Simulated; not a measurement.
We consider TeO2 (P4₁2₁2, No. 92), described by r²SCAN-D4 (PAW).

Run with plane-wave cutoff 500 eV, 8×8×6 k mesh (along the axes of the cell as run), gaussian smearing 0.02 eV, scalar-relativistic PAW data made under PBE.

Cell (relaxed at this level):

Space group P4₁2₁2 (No. 92); a = b = 4.806 Å, c = 7.648 Å, α = β = γ = 90.00°

```
atom  site  symmetry       x       y       z
----  ----  --------  ------  ------  ------
Te      4a       ..2  0.0261  0.0261  0.0000
O       8b         1  0.1379  0.2599  0.1853
```

Task: What does this level give for the band gap?

Result: 
- band gap = 3.45 eV (on the SCF k mesh)

Spin–orbit coupling is not included.

Computed values are for the static lattice.
